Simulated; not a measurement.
# A computed series for PbTiO3: response to strain

Consider PbTiO3 in the cubic perovskite structure (space group Pm-3m, No. 221).

```xyz
5
Lattice="3.9195 0.0000 0.0000 0.0000 3.9195 0.0000 0.0000 0.0000 3.9195" Properties=species:S:1:pos:R:3 pbc="T T T"
Pb     0.0000     0.0000     0.0000
Ti     1.9598     1.9598     1.9598
O      0.0000     1.9598     1.9598
O      1.9598     1.9598     0.0000
O      1.9598     0.0000     1.9598
```

Cartesian axes are those of the cell as printed.

Strains are applied to the cell and any free atomic positions relax; under biaxial strain the out-of-plane vector relaxes too; under stress the whole cell relaxes.

All numbers come from DFT with PBEsol, PAW potentials and a 420 eV plane-wave cutoff, no spin-orbit coupling, earlier PAW set.

Notes on the quantities. energy relative to the base: free energy F.

| variant | band gap | energy relative to the base | gap character |
|---|---|---|---|
| base | 1.58 eV | 0 meV/atom | direct at X |
| biaxial strain −3.61 %, plane normal [001], relaxed out of plane | 1.33 eV | +38 meV/atom | indirect, X → Γ |
| biaxial strain −2.78 %, plane normal [110], relaxed out of plane | 1.30 eV | +22 meV/atom | direct at Z |
| isotropic strain −2.62 % | 1.43 eV | +49 meV/atom | direct at X |
| uniaxial strain ε_xx = −2.48 % | 1.43 eV | +8.1 meV/atom | indirect, Z → Γ |
| uniaxial strain ε_yy = +0.78 % | 1.57 eV | +0.7 meV/atom | indirect, X → Γ |
| uniaxial strain ε_zz = −0.68 % | 1.54 eV | +0.6 meV/atom | direct at Z |
| uniaxial stress, 5 GPa tension along x | 1.52 eV | +4.4 meV/atom | indirect, X → Γ |
| tensor shear ε_yz = +0.60 % | 1.57 eV | +0.6 meV/atom | indirect, S → Γ |

With Pb present, leaving out spin-orbit coupling can change the band edges. Stability under load was not tested beyond the relaxation. All final runs are without spin polarisation. Many cubic perovskites are stable only at high temperature; tilts and polar distortions were not tested. This is not the structure that PbTiO3 has at room temperature and ambient pressure. k-point labels follow each cell's own Brillouin zone.
